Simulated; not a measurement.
**Defect calculation: O vacancy (broken-bond start) in rutile SnO2**

These are PBE, PAW (plane waves to 420 eV) values and carry that method's errors. A 2×2×3 supercell of 72 sites was used; the energies come from a 2×2×2 shifted sampling of its zone. Sites at the start: the O site; a neighbour pushed 0.95 Å away from the vacancy. Finite-size correction: monopole term and site-potential alignment. Dielectric constants: PBE linear response of the host. Host gap at this level: 0.68 eV. Finite-size and sampling errors can reach tenths of an eV here. The semilocal functional narrows the gap, so deep levels can fall outside it. Spin–orbit coupling is left out. Each state is the lowest found from its start.

Formation energies E_f are given with the Fermi level at the valence-band maximum. Chemical conditions: O-rich (Δμ(O) = 0.00 eV; only phases computed here count, gases as isolated molecules at 0 K); Sn-rich (Δμ(O) = -2.31 eV, bounded by litharge SnO; only phases computed here count, gases as isolated molecules at 0 K). Reference phases: O: O2 molecule in a box.

```json
[
 {"charge": "+2", "moment (μB)": "not spin-polarised", "largest move off a lattice site (Å)": "0.23", "image correction with alignment (eV)": "0.37", "E_f, O-rich (eV)": "1.56", "E_f, Sn-rich (eV)": "-0.75"},
 {"charge": "+1†", "moment (μB)": "1.0", "largest move off a lattice site (Å)": "0.17", "image correction with alignment (eV)": "0.07", "E_f, O-rich (eV)": "–", "E_f, Sn-rich (eV)": "–"},
 {"charge": "0†", "moment (μB)": "not spin-polarised", "largest move off a lattice site (Å)": "0.08", "image correction with alignment (eV)": "0.00", "E_f, O-rich (eV)": "3.66", "E_f, Sn-rich (eV)": "1.35"}
]
```

† Not settled in this cell, so no level is given: charge +1: carriers not clearly localised, level within 0.1 eV of a band edge or past it; charge 0: level above the host's conduction-band edge, so the E_f shown depends on cell size and sampling and isn't that of an isolated neutral vacancy.

No other site or start that was run ended lower by more than 0.1 eV.

Flagged in the runs: a host whose relaxation on this sampling wasn't shown to rest, a strain field that reaches the edge of the cell.
